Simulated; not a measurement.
**Hypothetical Cc Ga2O3: response to strain**

The parent structure is Ga2O3 (space group Cc, No. 9; a hypothetical phase, not in the database extracts checked).

```xyz
10
Lattice="4.7745 -2.9390 0.0000 4.7745 2.9390 0.0000 -2.2185 0.0000 4.7555" Properties=species:S:1:pos:R:3 pbc="T T T"
Ga     4.4312    -2.1970     2.2639
Ga     3.3219     2.1970     4.6416
Ga     5.7333     0.6028     2.7307
Ga     6.8426    -0.6028     0.3530
O     -0.4045     0.7223     4.1416
O      0.7047    -0.7223     1.7639
O      6.3563    -0.3447     4.2487
O      7.4656     0.3447     1.8709
O      4.0919     0.7342     3.8538
O      5.2012    -0.7342     1.4761
```

Cartesian axes are those of the cell as printed.

Strains are applied to the cell and any free atomic positions relax.

All numbers come from PBEsol, no SOC.

Notes on the quantities. energy relative to the base: free energy F.

| variant | smallest direct gap | band gap | width of the top valence band | energy relative to the base |
|---|---|---|---|---|
| base | 2.51 eV | 2.42 eV | 0.44 eV | 0 meV/atom |
| isotropic strain −5.91 % | – | 2.66 eV | 0.68 eV | +86 meV/atom |
| isotropic strain −3.46 % | 2.50 eV | 2.42 eV | 0.85 eV | +36 meV/atom |
| isotropic strain +1.83 % | 2.24 eV | 2.21 eV | 0.31 eV | +13 meV/atom |
| uniaxial strain ε_yy = −0.14 % | 2.52 eV | 2.42 eV | 0.44 eV | 0.0 meV/atom |

Stability against distortions was not tested. Under isotropic strain −5.91 % and isotropic strain −3.46 % atoms moved by over 0.3 Å within the three-dimensional Ga–O network, so the response is not a plain elastic one.
